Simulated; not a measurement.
Consider SnO in the litharge type structure (space group P4/nmm, No. 129; a = 3.836 Å, c = 4.757 Å; layered, stacked along the Cartesian z axis). Axes: x, y, z lie along a, b, c of the conventional cell.

Computed with PBE-D3(BJ) (plane waves to 420 eV, PAW, no spin-orbit coupling), earlier PAW set.

For the base:

- Band gap: zero
- Volume per atom: 17.50 Å³
- Gap character: absent

Now apply this change: tensile biaxial strain of 1.64 % in the plane normal to [001], as in epitaxy on a mismatched substrate; the out-of-plane cell vector and the atoms relax.

Task: Estimate the effect on the band gap, volume per atom and gap character.

Result: The band gap goes from zero to 0.25 eV; the volume per atom increases by 0.375 Å³ (17.50 Å³ → 17.88 Å³); the gap character goes from absent to indirect, k = (0.083, 0.083, 0) in the run's primitive reciprocal basis → M.

Whether these cells are dynamically stable was not tested. The final runs are not spin-polarised. The zero or small gap of SnO can change with the level of theory.

The program is a first-principles code.
